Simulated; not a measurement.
Defect calculation: Ti on the Nb site in metastable rock-salt NbN

These are PBE, PAW (plane waves to 420 eV) values and carry that method's errors. Cell and caveats: 64-site cell; 4×4×4 shifted k-points; start: the Nb site; no Hubbard U; finite-size errors of tenths of an eV; the relaxation kept the symmetry of the starting site.

Neighbours after relaxation, in Å: of the Ti atom: N 2.16, N 2.16, N 2.16, N 2.16, N 2.16, N 2.16.

Formation energies E_f are those of the neutral cell. Chemical conditions: N-rich (Δμ(Nb) = -1.91 eV, Δμ(Ti) = -3.43 eV, bounded by rock-salt TiN; only phases computed here count, gases as isolated molecules at 0 K); Nb-rich (Δμ(Nb) = 0.00 eV, Δμ(Ti) = -1.52 eV, bounded by rock-salt TiN; only phases computed here count, gases as isolated molecules at 0 K). Reference phases: Nb: bcc Nb, Ti: hcp Ti.

```csv
charge,moment (μB),point group,largest move off a lattice site (Å),"E_f, N-rich (eV)","E_f, Nb-rich (eV)"
0,quenched,Oh,0.05,-0.01,-0.01
```

Point groups are those of the whole cell at tolerances of 0.03 and 0.1 Å ("near" where only the looser one holds); none is given for unsettled states.

Starting moments that weren't kept: charge 0 began with 1 μB and ended with 0.0.

All states together cost about 22 core-minutes (a rough figure).
